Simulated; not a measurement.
The structure below was relaxed with PBE (PAW, no SOC).

```
CELL_PARAMETERS angstrom
      0.00000     2.32571     2.32571
      2.32571     0.00000     2.32571
      2.32571     2.32571     0.00000
ATOMIC_POSITIONS crystal
  C  0.00000 0.00000 0.00000
  Hf 0.50000 0.50000 0.50000
```

Find the space group and the Wyckoff positions.

Space group Fm-3m (No. 225); a = b = c = 4.651 Å, α = β = γ = 90.00°

```csv
atom,site,symmetry,x,y,z
C,4a,m-3m,0.0000,0.0000,0.0000
Hf,4b,m-3m,0.5000,0.5000,0.5000
```

Describe the coordination.

The crystal has 8 atoms in its conventional cell. Conventional cell: a = b = c = 4.651 Å, α = β = γ = 90.00°. C has 6 Hf at 2.326 Å (octahedral). Hf has 6 C at 2.326 Å (octahedral). (Neighbours: up to the widest gap in distance over summed covalent radii, below 1.35, at either atom; cation-cation and far metal-metal contacts left out.)

Relaxations can't break the symmetry they start with, and stability was not tested. Run without spin polarisation: HfC.
